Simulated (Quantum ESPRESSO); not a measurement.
A self-consistent single point of SiO2 (P3_221, 9 atoms in the cell) with Quantum ESPRESSO.

Method of the run: PBEsol, GBRV 1.5 ultrasoft (PBESOL) pseudopotentials (plane waves; Quantum ESPRESSO).

The change in words: lattice scaled by 1.03. Reference geometry:
```yaml
crystal:
  lattice:
    - [4.87034, 0.00000, 0.00000]
    - [-2.43517, 4.21784, 0.00000]
    - [0.00000, 0.00000, 5.38057]
  atoms:
    - { symbol: Si, position: [0.00000, 0.46880, 0.33333] }
    - { symbol: Si, position: [0.53120, 0.53120, 0.00000] }
    - { symbol: Si, position: [0.46880, 0.00000, 0.66667] }
    - { symbol: O, position: [0.14454, 0.73144, 0.54782] }
    - { symbol: O, position: [0.26856, 0.41310, 0.21449] }
    - { symbol: O, position: [0.58690, 0.85546, 0.88115] }
    - { symbol: O, position: [0.73144, 0.14454, 0.45218] }
    - { symbol: O, position: [0.41310, 0.26856, 0.78551] }
    - { symbol: O, position: [0.85546, 0.58690, 0.11885] }
```

Reference input (self-consistent single point, DFT, PBEsol, plane waves, GBRV 1.5 ultrasoft (PBESOL) pseudopotentials): ecutwfc = 40 Ry; ecutrho = 200 Ry; occupations = fixed; potentials = {Si: si_pbesol_v1.uspp.F.UPF, O: o_pbesol_v1.2.uspp.F.UPF}; K_POINTS = automatic 6 6 5 0 0 0; nbnd = 30; conv_thr = 1e-08 Ry; mixing_beta = 0.4. This run's input differs from it in these lines:

```diff
@@ -10,4 +10,4 @@
   ibrav = 4
-  celldm(1) = 9.2036166973
-  celldm(3) = 1.104762366574
+  celldm(1) = 9.4797246122
+  celldm(3) = 1.104762396994
   nat = 9
```

The program printed (abridged):

```
     Self-consistent Calculation

     iteration #  1     ecut=    40.00 Ry     beta= 0.40

     total energy              =    -222.56587380 Ry
     estimated scf accuracy    <       2.18681606 Ry

     iteration #  2     ecut=    40.00 Ry     beta= 0.40

     total energy              =    -223.04115261 Ry
     estimated scf accuracy    <       0.06446101 Ry

     iteration #  3     ecut=    40.00 Ry     beta= 0.40

     total energy              =    -223.04014163 Ry
     estimated scf accuracy    <       0.02592369 Ry

   [... 6 blocks of this kind left out ...]

     iteration # 10     ecut=    40.00 Ry     beta= 0.40

     total energy              =    -223.04342063 Ry
     estimated scf accuracy    <       0.00000004 Ry

     iteration # 11     ecut=    40.00 Ry     beta= 0.40
     End of self-consistent calculation

     highest occupied, lowest unoccupied level (ev):     1.8637    7.2628

!    total energy              =    -223.04342064 Ry
     estimated scf accuracy    <          1.9E-09 Ry

     convergence has been achieved in  11 iterations

     Forces acting on atoms (cartesian axes, Ry/au):

     atom    1 type  1   force =    -0.00171797    0.00297561    0.00000000
     atom    2 type  1   force =    -0.00171797   -0.00297561    0.00000000
     atom    3 type  1   force =     0.00343594    0.00000000    0.00000000
     atom    4 type  2   force =     0.01448918    0.00233733   -0.00758113
     atom    5 type  2   force =    -0.00926878    0.01137934   -0.00758113
     atom    6 type  2   force =    -0.00522041   -0.01371666   -0.00758113
   [... lines left out ...]

     Total force =     0.040898     Total SCF correction =     0.000035

          total   stress  (Ry/bohr**3)                   (kbar)     P=      -77.13
  -0.00051349  -0.00000000  -0.00000000          -75.54       -0.00       -0.00
  -0.00000000  -0.00051349  -0.00000000           -0.00      -75.54       -0.00
  -0.00000000  -0.00000000  -0.00054594           -0.00       -0.00      -80.31

   JOB DONE.
```

The run converged in 11 iterations. Against the reference run the free energy is nearly the same (within 1 meV/atom), the pressure goes from 9.12 to -7.71 GPa, the largest force goes from 0.546 to 0.425 eV/Å and the gap on the mesh goes from 6.052 to 5.399 eV.

The starting cell comes from a database of computed structures (which also holds hypothetical and non-ambient phases and stackings), without a prior relaxation at this level. Its lattice was rescaled by a random factor within 2.5 % of one. For this run, on top of that: lattice scaled by 1.03.

Cost on one core of a shared machine: roughly 40 s.
